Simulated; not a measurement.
Start of a relaxation of (Hf,Ti)O2 alloy cell Hf5Ti3O16 (tetragonal zirconia type start), prepared with a machine-learned potential:

```yaml
crystal:
  lattice:
    - [3.41487, 3.38661, -0.02952]
    - [-3.63725, 3.60520, -0.05071]
    - [0.02773, -0.12116, 11.40895]
  atoms:
    - { symbol: Ti, position: [0.51934, 0.00557, 0.29379] }
    - { symbol: Hf, position: [0.49691, 0.99571, 0.78297] }
    - { symbol: Hf, position: [0.00803, 0.51584, 0.22536] }
    - { symbol: Hf, position: [0.99464, 0.49503, 0.70387] }
    - { symbol: Hf, position: [0.00343, 0.00364, 0.04297] }
    - { symbol: Ti, position: [0.98151, 0.98526, 0.53148] }
    - { symbol: Hf, position: [0.49857, 0.50195, 0.96369] }
    - { symbol: Ti, position: [0.47162, 0.50020, 0.46184] }
    - { symbol: O, position: [0.24092, 0.84729, 0.19052] }
    - { symbol: O, position: [0.21388, 0.83273, 0.67161] }
    - { symbol: O, position: [0.76906, 0.16633, 0.19324] }
    - { symbol: O, position: [0.77622, 0.15411, 0.67346] }
    - { symbol: O, position: [0.24552, 0.80849, 0.43306] }
    - { symbol: O, position: [0.27016, 0.83455, 0.93029] }
    - { symbol: O, position: [0.72215, 0.16527, 0.43653] }
    - { symbol: O, position: [0.72488, 0.16627, 0.93248] }
    - { symbol: O, position: [0.22203, 0.34449, 0.07627] }
    - { symbol: O, position: [0.22369, 0.32033, 0.55897] }
    - { symbol: O, position: [0.77939, 0.66728, 0.07684] }
    - { symbol: O, position: [0.75541, 0.66731, 0.56089] }
    - { symbol: O, position: [0.29099, 0.31833, 0.32371] }
    - { symbol: O, position: [0.27005, 0.33112, 0.81685] }
    - { symbol: O, position: [0.70521, 0.67986, 0.32463] }
    - { symbol: O, position: [0.72410, 0.66316, 0.81791] }
```

Level of theory: PBE (plane waves to 420 eV, PAW). Scalar-relativistic, without spin–orbit coupling; the runs are not spin-polarised. Its k-point mesh 5×5×2, Fermi–Dirac width 0.01 eV.

Held fixed: nothing of the cell; free forces relaxed under 0.03 eV/Å.

Task: What does it relax into, and how much energy is released?

Result: The energy falls by 0.041 eV, and the end has space group P1.

```yaml
crystal:
  lattice:
    - [3.41299, 3.38299, -0.01180]
    - [-3.65609, 3.62238, -0.01729]
    - [0.00525, -0.03843, 11.43606]
  atoms:
    - { symbol: Ti, position: [0.50905, 0.99985, 0.29445] }
    - { symbol: Hf, position: [0.49597, 0.99742, 0.78190] }
    - { symbol: Hf, position: [0.00221, 0.50545, 0.22518] }
    - { symbol: Hf, position: [0.99686, 0.49793, 0.70424] }
    - { symbol: Hf, position: [0.00071, 0.00059, 0.04226] }
    - { symbol: Ti, position: [0.97769, 0.99036, 0.53093] }
    - { symbol: Hf, position: [0.49906, 0.49955, 0.96420] }
    - { symbol: Ti, position: [0.47332, 0.50401, 0.46150] }
    - { symbol: O, position: [0.23760, 0.84270, 0.19202] }
    - { symbol: O, position: [0.21448, 0.83469, 0.67225] }
    - { symbol: O, position: [0.76214, 0.16196, 0.19275] }
    - { symbol: O, position: [0.77748, 0.15845, 0.67132] }
    - { symbol: O, position: [0.25577, 0.81364, 0.43530] }
    - { symbol: O, position: [0.27086, 0.83173, 0.93087] }
    - { symbol: O, position: [0.73071, 0.16846, 0.43543] }
    - { symbol: O, position: [0.72534, 0.16701, 0.93143] }
    - { symbol: O, position: [0.22029, 0.33822, 0.07703] }
    - { symbol: O, position: [0.22885, 0.32470, 0.55923] }
    - { symbol: O, position: [0.77864, 0.66437, 0.07698] }
    - { symbol: O, position: [0.75984, 0.67287, 0.55951] }
    - { symbol: O, position: [0.29144, 0.31856, 0.32536] }
    - { symbol: O, position: [0.27010, 0.33012, 0.81740] }
    - { symbol: O, position: [0.70515, 0.68193, 0.32412] }
    - { symbol: O, position: [0.72415, 0.66556, 0.81756] }
```
